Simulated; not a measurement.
**A computed series for SiC: point defects**

Take an 8-atom supercell of SiC (space group P6_3mc, No. 186) at its relaxed geometry as the base.

```yaml
crystal:
  lattice:
    - [3.09412, 0.00000, 0.00000]
    - [-1.54706, 2.67959, 0.00000]
    - [-1.54706, -2.67959, 10.12917]
  atoms:
    - { symbol: Si, position: [0.00031, 0.00031, 0.00031] }
    - { symbol: Si, position: [0.50031, 0.50031, 0.50031] }
    - { symbol: Si, position: [0.41692, 0.08359, 0.75025] }
    - { symbol: Si, position: [0.58359, 0.91692, 0.25025] }
    - { symbol: C, position: [0.81285, 0.81285, 0.81285] }
    - { symbol: C, position: [0.31285, 0.31285, 0.31285] }
    - { symbol: C, position: [0.22888, 0.89555, 0.56221] }
    - { symbol: C, position: [0.39555, 0.72888, 0.06221] }
```

One neutral defect a cell, atoms relaxed at fixed cell.

Calculations: PBE, no SOC, earlier PAW set.

```tsv
change	pressure	largest displacement of a host atom from its site in the perfect cell
perfect supercell	0.0 GPa	–
Li interstitial (started 1.98 Å from the nearest host atom)	16.1 GPa	0.46 Å
H interstitial (started 1.98 Å from the nearest host atom), symmetric start	4.2 GPa	0.06 Å
Sn on a Si site	29.4 GPa	0.26 Å
Mg on a Si site	17.2 GPa	0.36 Å
```

Other magnetic orders, which the real material may have, were not ruled out. The cell is small, so the values are those of an ordered compound at a high defect concentration; dilute-limit values will differ. A case with no gap was solved on a k-mesh chosen for an insulator, which is coarse for it. Defects with a symmetric start kept the site's symmetry and may sit on a saddle; the others started slightly shaken. Starting moments died away, wholly or in part, for Li interstitial (started 1.98 Å from the nearest host atom), H interstitial (started 1.98 Å from the nearest host atom), Sn on a Si site and Mg on a Si site; another magnetic solution may exist.
